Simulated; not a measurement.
A structure of (Si)7/(Ge)3 zinc blende (001) superlattice on Si off equilibrium:

```yaml
crystal:
  lattice:
    - [3.86904, 0.00000, 0.00000]
    - [0.00000, 3.86904, 0.00000]
    - [0.00000, 0.00000, 28.07589]
  atoms:
    - { symbol: Si, position: [0.00000, 0.00000, 0.00000] }
    - { symbol: Si, position: [0.50000, 0.00000, 0.04868] }
    - { symbol: Si, position: [0.50000, 0.50000, 0.09737] }
    - { symbol: Si, position: [0.00000, 0.50000, 0.14605] }
    - { symbol: Si, position: [0.00000, 0.00000, 0.19473] }
    - { symbol: Si, position: [0.50000, 0.00000, 0.24342] }
    - { symbol: Si, position: [0.50000, 0.50000, 0.29210] }
    - { symbol: Si, position: [0.00000, 0.50000, 0.34079] }
    - { symbol: Si, position: [0.00000, 0.00000, 0.38947] }
    - { symbol: Si, position: [0.50000, 0.00000, 0.43815] }
    - { symbol: Si, position: [0.50000, 0.50000, 0.48684] }
    - { symbol: Si, position: [0.00000, 0.50000, 0.53552] }
    - { symbol: Si, position: [0.00000, 0.00000, 0.58420] }
    - { symbol: Si, position: [0.50000, 0.00000, 0.63289] }
    - { symbol: Ge, position: [0.50000, 0.50000, 0.68377] }
    - { symbol: Ge, position: [0.00000, 0.50000, 0.73684] }
    - { symbol: Ge, position: [0.00000, 0.00000, 0.78991] }
    - { symbol: Ge, position: [0.50000, 0.00000, 0.84298] }
    - { symbol: Ge, position: [0.50000, 0.50000, 0.89605] }
    - { symbol: Ge, position: [0.00000, 0.50000, 0.94912] }
```

Level of theory: PBE (plane waves to 420 eV, PAW). Scalar-relativistic, without spin–orbit coupling. Its k-point mesh 8×8×1, Fermi–Dirac width 0.01 eV.

Q: What forces act on the atoms (eV/Å, in the order given), and what is the pressure?

A: 
```
atom     Fx     Fy      Fz
----  -----  -----  ------
Si1   0.000  0.000  -0.010
Si2   0.000  0.000  -0.050
Si3   0.000  0.000   0.005
Si4   0.000  0.000   0.001
Si5   0.000  0.000   0.000
Si6   0.000  0.000   0.000
Si7   0.000  0.000   0.000
Si8   0.000  0.000   0.000
Si9   0.000  0.000   0.000
Si10  0.000  0.000   0.000
Si11  0.000  0.000  -0.001
Si12  0.000  0.000  -0.005
Si13  0.000  0.000   0.050
Si14  0.000  0.000   0.010
Ge15  0.000  0.000  -0.054
Ge16  0.000  0.000   0.031
Ge17  0.000  0.000  -0.008
Ge18  0.000  0.000   0.008
Ge19  0.000  0.000  -0.031
Ge20  0.000  0.000   0.054
```

Pressure: 1.42 GPa.
